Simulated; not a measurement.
The starting structures come from a database of crystals and need not be the phases stable at ambient conditions.

 Where the default PAW files enter, the runs use the earlier of the program's two default sets.

# Evanescent states of RbBr (Fm-3m, rock salt, not sure to be the ambient phase, 2 atoms a cell, 41.3 Å³ an atom) along the normal of (001)

Calculation: r2SCAN (plane waves, PAW).

The gap is the functional's own, uncorrected, and κ follows it; spin-orbit coupling is left out. Mid-gap values are interpolated between the computed energies.

Energies count from the valence-band top; κ is the least over a 6×6 mesh across the current.

```json
[
 {"E (eV)": "0.12", "κ (1/Å)": "0.130", "where": "Γ"},
 {"E (eV)": "0.34", "κ (1/Å)": "0.210", "where": "Γ"},
 {"E (eV)": "0.57", "κ (1/Å)": "0.253", "where": "Γ"},
 {"E (eV)": "0.81", "κ (1/Å)": "0.283", "where": "Γ"},
 {"E (eV)": "1.03", "κ (1/Å)": "0.303", "where": "Γ"},
 {"E (eV)": "1.26", "κ (1/Å)": "___", "where": "Γ"},
 {"E (eV)": "1.50", "κ (1/Å)": "___", "where": "Γ"},
 {"E (eV)": "1.73", "κ (1/Å)": "___", "where": "Γ"},
 {"E (eV)": "1.96", "κ (1/Å)": "___", "where": "Γ"},
 {"E (eV)": "2.19", "κ (1/Å)": "___", "where": "Γ"},
 {"E (eV)": "2.42", "κ (1/Å)": "___", "where": "Γ"},
 {"E (eV)": "2.65", "κ (1/Å)": "___", "where": "Γ"},
 {"E (eV)": "2.88", "κ (1/Å)": "___", "where": "Γ"},
 {"E (eV)": "3.10", "κ (1/Å)": "___", "where": "Γ"},
 {"E (eV)": "3.33", "κ (1/Å)": "___", "where": "Γ"},
 {"E (eV)": "3.56", "κ (1/Å)": "___", "where": "Γ"},
 {"E (eV)": "3.79", "κ (1/Å)": "0.282", "where": "Γ"},
 {"E (eV)": "4.03", "κ (1/Å)": "0.260", "where": "Γ"},
 {"E (eV)": "4.25", "κ (1/Å)": "0.231", "where": "Γ"},
 {"E (eV)": "4.49", "κ (1/Å)": "0.192", "where": "Γ"},
 {"E (eV)": "4.71", "κ (1/Å)": "0.134", "where": "Γ"}
]
```

Complete the blanks.


- 1.26, κ (1/Å): 0.318
- 1.50, κ (1/Å): 0.329
- 1.73, κ (1/Å): 0.336
- 1.96, κ (1/Å): 0.340
- 2.19, κ (1/Å): 0.341
- 2.42, κ (1/Å): 0.341
- 2.65, κ (1/Å): 0.337
- 2.88, κ (1/Å): 0.332
- 3.10, κ (1/Å): 0.324
- 3.33, κ (1/Å): 0.313
- 3.56, κ (1/Å): 0.300
